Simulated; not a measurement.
```yaml
crystal:
  lattice:
    - [-0.08444, 9.73972, 9.75529]
    - [9.74963, -0.08329, 9.75420]
    - [9.75623, 9.74524, -0.08998]
  atoms:
    - { symbol: Sn, position: [0.99877, 0.99900, 0.99843] }
    - { symbol: Sn, position: [0.99920, 0.00221, 0.33114] }
    - { symbol: Sn, position: [0.99990, 0.99955, 0.66771] }
    - { symbol: Sn, position: [0.00202, 0.33254, 0.00123] }
    - { symbol: Ge, position: [0.99961, 0.33520, 0.33056] }
    - { symbol: Sn, position: [0.00177, 0.33055, 0.66437] }
    - { symbol: Ge, position: [0.99670, 0.66653, 0.00188] }
    - { symbol: Sn, position: [0.99719, 0.66693, 0.33109] }
    - { symbol: Sn, position: [0.00022, 0.66715, 0.66799] }
    - { symbol: Ge, position: [0.33556, 0.00001, 0.99687] }
    - { symbol: Sn, position: [0.34107, 0.99442, 0.33813] }
    - { symbol: Ge, position: [0.34003, 0.00268, 0.65448] }
    - { symbol: Sn, position: [0.33087, 0.33121, 0.00151] }
    - { symbol: Sn, position: [0.33652, 0.31839, 0.33828] }
    - { symbol: Sn, position: [0.33428, 0.32947, 0.66767] }
    - { symbol: Sn, position: [0.33085, 0.66992, 0.99727] }
    - { symbol: Sn, position: [0.33687, 0.67299, 0.33452] }
    - { symbol: Sn, position: [0.33496, 0.67178, 0.65702] }
    - { symbol: Ge, position: [0.66592, 0.99693, 0.00226] }
    - { symbol: Ge, position: [0.65242, 0.00256, 0.33763] }
    - { symbol: Sn, position: [0.66435, 0.00045, 0.66763] }
    - { symbol: Sn, position: [0.66626, 0.32910, 0.00115] }
    - { symbol: Sn, position: [0.66771, 0.33146, 0.33392] }
    - { symbol: Sn, position: [0.66814, 0.33049, 0.66605] }
    - { symbol: Sn, position: [0.66599, 0.66953, 0.00020] }
    - { symbol: Sn, position: [0.65827, 0.67128, 0.33398] }
    - { symbol: Sn, position: [0.66473, 0.66905, 0.66461] }
    - { symbol: Sn, position: [0.09511, 0.07907, 0.07961] }
    - { symbol: Sn, position: [0.08323, 0.09341, 0.41363] }
    - { symbol: Sn, position: [0.09819, 0.07917, 0.74418] }
    - { symbol: Sn, position: [0.07656, 0.42459, 0.09062] }
    - { symbol: Sn, position: [0.08174, 0.41218, 0.41319] }
    - { symbol: Sn, position: [0.08395, 0.41680, 0.74992] }
    - { symbol: Sn, position: [0.07943, 0.74745, 0.07972] }
    - { symbol: Sn, position: [0.08508, 0.75048, 0.41682] }
    - { symbol: Sn, position: [0.08228, 0.74662, 0.76066] }
    - { symbol: Sn, position: [0.42432, 0.07503, 0.08009] }
    - { symbol: Ge, position: [0.42405, 0.07489, 0.42400] }
    - { symbol: Sn, position: [0.41132, 0.07596, 0.75480] }
    - { symbol: Sn, position: [0.41663, 0.41572, 0.08573] }
    - { symbol: Sn, position: [0.41614, 0.41802, 0.41635] }
    - { symbol: Sn, position: [0.41703, 0.41924, 0.74929] }
    - { symbol: Sn, position: [0.41292, 0.76118, 0.08122] }
    - { symbol: Ge, position: [0.41687, 0.75291, 0.41757] }
    - { symbol: Sn, position: [0.41364, 0.76287, 0.74329] }
    - { symbol: Sn, position: [0.74030, 0.07630, 0.09352] }
    - { symbol: Sn, position: [0.74449, 0.07960, 0.41313] }
    - { symbol: Sn, position: [0.74757, 0.07933, 0.76299] }
    - { symbol: Sn, position: [0.75029, 0.41636, 0.08377] }
    - { symbol: Sn, position: [0.75980, 0.41546, 0.41376] }
    - { symbol: Sn, position: [0.75058, 0.41636, 0.75045] }
    - { symbol: Sn, position: [0.75500, 0.75692, 0.07974] }
    - { symbol: Sn, position: [0.74298, 0.76277, 0.41390] }
    - { symbol: Sn, position: [0.75029, 0.74998, 0.75047] }
```

The mixing enthalpy is taken against the end members in the diamond type, relaxed in the same cell and mesh.

Method: PBE (plane waves to 420 eV, PAW). Scalar-relativistic, without spin–orbit coupling. Its k-point mesh 2×2×2 shifted by 0.5, 0.5, 0.5, Fermi–Dirac width 0.01 eV.

Give the composition and order of this alloy cell, and its volume, bond lengths, mixing enthalpy and gap.

A 54-atom cell of (Ge,Sn) started in the diamond structure, site fractions Ge 0.148, Sn 0.852, short-range order -0.03 among the nearest mixed sites of the first mixed sublattice (0 is random, a negative value favours unlike neighbours), space group P1 at the end.
```
Property                                                                                                Value
----------------------------------------------------------  -------------------------------------------------
volume per atom                                                                                      34.78 Å³
Sn–Sn bonds (within 1.22 times the sum of covalent radii)        2.867 Å on average, from 2.829 to 2.934 (78)
Ge–Sn bonds (within 1.22 times the sum of covalent radii)        2.738 Å on average, from 2.707 to 2.795 (28)
Ge–Ge bonds (within 1.22 times the sum of covalent radii)         2.605 Å on average, from 2.593 to 2.617 (2)
mixing enthalpy per site of the mixed sublattice                                                       24 meV
departure of the mean lattice parameter from Vegard's line  under 0.15 %, inside the noise of the relaxations
PBE gap over the mesh and listed points off it                                            closed or nearly so
```
